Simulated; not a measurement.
Input and output of a self-consistent single point for CdTe (R3m, 2 atoms in the cell) (unnamed code).

Computed with PBE (plane waves, PAW; the unnamed code).

The change in words: lattice scaled by 0.98; kpoints.mp_grid.grid: 7 7 7 → 10 10 10. Reference geometry:
```xyz
2
Lattice="0.0000 3.2497 3.2497 3.2497 0.0000 3.2497 3.2497 3.2497 0.0000" Properties=species:S:1:pos:R:3 pbc="T T T"
Cd     0.0289     0.0289     0.0289
Te     1.6249     1.6249     1.6249
```

Reference input (self-consistent single point, DFT, PBE, plane waves, default PAW files): basis.ecutwfc = 420 eV; kpoints.mp_grid.grid = 7 7 7; hamiltonian.xc = pbe; hamiltonian.pseudopotentials = {kind: paw} (the program's default PAW files); scf.occupations.method = fermi_dirac; scf.occupations.width = 0.05 eV. This run's input differs from it in these lines:

Unnamed-code input:
```diff
@@ -3,5 +3,5 @@
   lattice:
-    - [0.000000, 3.249720, 3.249720]
-    - [3.249720, 0.000000, 3.249720]
-    - [3.249720, 3.249720, 0.000000]
+    - [0.000000, 3.184726, 3.184726]
+    - [3.184726, 0.000000, 3.184726]
+    - [3.184726, 3.184726, 0.000000]
   atoms:
@@ -13,3 +13,3 @@
   mp_grid:
-    grid: [7, 7, 7]
+    grid: [10, 10, 10]
 hamiltonian:
```

Output, abridged:

```
SCF iter   1: F=—  HF=-15235.215995 eV  |F-HF|=—  |Δ(HF+E_count)|=         —  Δρ=1.40e-3  dr2=2.97e-3  ethr=1.77e-3  ⟨swp⟩=6.1  Hψ=12167  notcnv=0
all-band conjugate gradients solve this SCF's bands
preconditioner: auto → none
SCF iter   2: F=—  HF=-15235.215323 eV  |F-HF|=—  |Δ(HF+E_count)|=   6.72e-4  Δρ=5.55e-4  dr2=2.05e-4  ethr=8.24e-6  ⟨swp⟩=2.0  Hψ=4759  notcnv=0
SCF iter   3: F=—  HF=-15235.215360 eV  |F-HF|=—  |Δ(HF+E_count)|=   3.69e-5  Δρ=2.16e-4  dr2=3.09e-5  ethr=5.69e-7  ⟨swp⟩=2.6  Hψ=4579  notcnv=0
SCF iter   4: F=—  HF=-15235.215383 eV  |F-HF|=—  |Δ(HF+E_count)|=   2.35e-5  Δρ=7.14e-5  dr2=2.99e-6  ethr=8.59e-8  ⟨swp⟩=2.0  Hψ=3565  notcnv=0
SCF iter   5: F=—  HF=-15235.215392 eV  |F-HF|=—  |Δ(HF+E_count)|=   8.25e-6  Δρ=1.68e-5  dr2=1.21e-7  ethr=8.30e-9  ⟨swp⟩=2.0  Hψ=3597  notcnv=0
SCF iter   6: F=-15235.215392 eV  HF=-15235.215392 eV  |F-HF|=7.28e-12  |Δ(HF+E_count)|=   4.57e-7  Δρ=2.96e-6  dr2=5.18e-9  ethr=2.78e-10  ⟨swp⟩=6.8  Hψ=10918  notcnv=0
SCF 1 converged in 6 iterations: F = -15235.215392 eV  dr2 = 5.18e-9
Free energy (F): -15235.215392 eV
Internal energy: -15235.215391 eV  (E = F + TS)
E sigma→0 (E₀):  -15235.215392 eV
Entropy (-TS):   -0.000001 eV (-0.000 meV/atom)
Fermi energy:    8.737373 eV
--- Forces (eV/Å), atoms counted from 1 ---
  atom   1  Cd    -0.17334420    -0.17334420    -0.17334420
  atom   2  Te     0.17333322     0.17333322     0.17333322
--- Stress (GPa, compression-positive) ---
        5.360639       0.640400       0.640400
        0.640400       5.360639       0.640400
        0.640400       0.640400       5.360639
  P = ⅓ Tr σ = 5.3606 GPa (53.606 kbar)
  The stress holds the Pulay correction. Without it, at fixed plane waves, as pw.x and ABINIT print it: P = 5.3213 GPa
```

The run converged in 6 iterations. Against the reference run the free energy goes up by 45.6 meV/atom, the pressure goes from 2.22 to 5.36 GPa, the largest force goes from 0.249 to 0.300 eV/Å and the gap on the mesh goes from 0.725 to 0.912 eV.

The starting cell has typed, rounded lattice constants, without a prior relaxation at this level. Its lattice was rescaled by up to half a per cent. One atom was moved a little off its site on purpose. For this run, on top of that: lattice scaled by 0.98. Spin-orbit coupling is off. With a pressure of about 5 GPa the cell is away from its equilibrium volume at this level. The unnamed code's pressure includes its estimate of the finite-basis (Pulay) stress.
